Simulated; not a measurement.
This concerns the energy of cell A over Nb (bcc) and Si (diamond). Reaction: 10 Nb (bcc) + 115 Si (diamond) → cell A. Negative: the products are lower in energy. The value is per atom of the right-hand side.

Cell A: an amorphous model of composition Nb10Si115, 2.95 g/cm³, volume and shape relaxed; spin state with PBE: run without spin, k-point mesh 3×3×3.
```xyz
125
Lattice="13.8361 -0.3350 -0.3476 -0.3427 12.9570 0.0254 -0.3457 0.0229 13.0570" Properties=species:S:1:pos:R:3 pbc="T T T"
Nb     4.3947     5.5170     7.3339
Nb     4.7052    12.3949     0.8745
Nb    -0.0283    11.0659     1.6159
Nb    11.5192     1.3069     1.4704
Nb     9.7508    11.4873    10.9276
Nb     7.5899     1.8180     7.7416
Nb     1.2804     2.2444    12.1271
Nb     5.7564     8.5291    11.4671
Nb    10.5171    10.3544     4.1684
Nb     5.0358     5.1137    10.5480
Si     9.5841     2.2480     5.9849
Si     8.9606     4.2232     7.0743
Si     4.5453     6.9857     4.6561
Si     5.6398    10.9820     9.8669
Si     0.7907     3.9495     4.9187
Si    13.8557     0.2105     2.8037
Si     0.5078    10.9560    12.1328
Si    13.7263     2.5444     0.5301
Si    12.2102    10.4490    -0.9083
Si     0.8559     6.2763    11.0418
Si     6.5160     3.2852     9.5608
Si    11.3071     5.6146    10.0709
Si    -0.1774    13.0534    11.2392
Si     8.0702     5.4408     5.2201
Si    12.3197     8.6282     2.9446
Si     5.2307     4.1827     0.2783
Si     6.7302    12.5995    12.8826
Si     4.3955    10.8170    11.9002
Si     2.4620    -0.3906     1.7002
Si     2.8856     3.8560     0.9224
Si    11.9664     8.6120     0.6605
Si     6.2564     6.7822     8.8703
Si     6.4008     6.8438     6.0907
Si     8.7528    12.2551     4.7488
Si     4.1753     8.9066     7.7450
Si     9.0442     1.6154     0.6372
Si     9.9704     1.6824     3.7350
Si    12.0001    11.6732     9.5946
Si     7.3784    12.7329     9.8706
Si     2.6242     3.5381     3.3744
Si     4.3443     4.6275     4.6178
Si     2.1001     1.3156     4.2298
Si    -0.3706     5.7406     5.9104
Si     1.5098     2.2246     6.3863
Si     1.6116     6.0791     7.3279
Si     9.8945    -0.6404     0.3169
Si     8.3204     7.7125    11.7036
Si     6.4575     3.9914     7.0727
Si    10.4946     3.8263     0.5753
Si     7.1104     1.8499     5.1434
Si    10.2242     0.4866     7.4766
Si    12.9822     8.6345    10.8745
Si    14.4183     7.3354     8.5814
Si    13.2124    10.9891     7.6191
Si    11.3186     0.5327    12.0837
Si     2.7845    10.5788     0.4309
Si     7.5242    10.4582    11.7615
Si    11.1794     7.8405     6.8065
Si     1.0152     8.7590     5.3929
Si     5.2329     1.2426     6.4899
Si    10.6115     7.6374     4.4125
Si     2.3397     0.5302    10.1327
Si     1.6388     2.4557     9.0030
Si     3.0751    12.3367     3.8781
Si     9.3671     4.6062     9.3593
Si     4.6575     8.9358     3.1646
Si     8.4958     8.5987     3.7815
Si     9.6622     5.7019     3.4630
Si     7.4096    12.2655     6.9807
Si     3.5975    13.8206    11.8449
Si    11.2483     1.0099     9.6513
Si    -0.5399     2.6934    10.0530
Si     6.0238    10.3578    13.6980
Si    10.0983     9.9011     6.7852
Si     5.5472     2.6041    11.6722
Si     9.1303    10.4462     1.9390
Si    11.4123    11.9591     6.2312
Si     3.9147     3.3751     8.9268
Si     9.8798     9.4510    -0.1587
Si     7.1869     8.9922     9.2510
Si    13.0328    10.8650     3.8100
Si     3.7022     3.0925     6.4630
Si     2.8312     3.9869    11.1999
Si     6.8214    12.9293     3.6534
Si    11.3663    11.5665     1.9199
Si    -0.0731     0.4439     0.5469
Si     3.8814    11.1755     8.2225
Si     3.0844     8.7203    11.9219
Si     5.1445    11.2047     4.0469
Si     8.6106     5.1285     1.3474
Si    -0.8203     7.3910    13.0951
Si     6.9348     1.2395     1.6937
Si    11.7435     5.0783    12.3369
Si    11.4079    12.9898     4.0255
Si     2.3212     6.3425    13.1564
Si     6.8449     3.6119     1.9068
Si     9.4966     9.1029     9.9554
Si     4.0490     7.6454     9.7346
Si     1.4788     9.4788    10.2802
Si    -0.6431     5.0842     9.2812
Si    13.3623     8.7126     6.8978
Si     4.6788     6.5352    12.8475
Si     5.1180    11.8233     6.3289
Si     8.0708    10.0596     5.5273
Si     6.8219     8.5696     2.1402
Si     6.5369     3.9263     4.2073
Si     1.5081    10.6026     4.0105
Si     9.0420    11.2780     8.4223
Si     2.6347     5.7854     9.4983
Si     0.0058     7.1827     3.9397
Si    11.3468     7.7906     9.2693
Si    13.2649     3.0576     2.7512
Si     2.3572     9.2036     2.2667
Si     1.1889     7.2198     1.7622
Si     9.1744     2.2880     9.7942
Si     7.7315     1.6550    11.5556
Si     1.6192    11.4883     8.9570
Si     3.4855     1.5427     0.8898
Si     7.6214     5.6926    10.5196
Si     7.2776     6.9918     0.5085
Si     6.4798     8.9968     6.9882
Si     5.1876     1.2054     8.9000
Si     0.1234     4.2466    -1.2489
Si    11.0716     3.7953     2.8882
Si     2.9412     7.7144     6.2196
```

Reference: Nb (bcc, Im-3m), 1 atom in the cell; spin state with PBE: run without spin, k-point mesh 26×26×26 on the run's own vectors. Conventional cell: a = b = c = 3.312 Å, α = β = γ = 90.00°.

Reference: Si (diamond, Fd-3m), 2 atoms in the cell, k-point mesh 10×10×10 on the run's own vectors. Conventional cell: a = b = c = 5.470 Å, α = β = γ = 90.00°.

All numbers come from an electronic-structure code, plane waves with PAW, the program's default PAW set, cutoff 420 eV, 500 eV for r2SCAN. The structures are at rest with PBE; other levels are single points on them. Neutral cells; Fermi-Dirac smearing of at most 0.10 eV in the solids, energies taken to zero width. The lattices are those relaxed with PBE, so at other levels the solids can be strained, which adds to the spread. Larger cells are relaxed from a start prepared with the learned potential CHGNet, on a coarser mesh till forces fall under 0.03 eV/Å, which some starts already meet. A dispersion term (D3(BJ), or D4 for r2SCAN) was computed beside these levels and is taken off wherever the name lacks it. The PAW files were made for PBE and serve at the other functionals too. Space groups of crystals are read within 0.01 Å. No zero-point or thermal terms. No structure search was made; lower ones may exist. Values are for these cell sizes.

**Question.** Estimate the value that r2SCAN returns for this input.

**Answer.** 322 meV/atom, for 10 Nb (bcc) + 115 Si (diamond) → cell A.

**Question.** How does the value move with the functional?

**Answer.** 
```json
[
 {"Functional": "PBE", "value (meV/atom)": "253", "less r2SCAN": "-69"}
]
```

The levels shown span 69 meV/atom, from PBE (253) to r2SCAN (322).
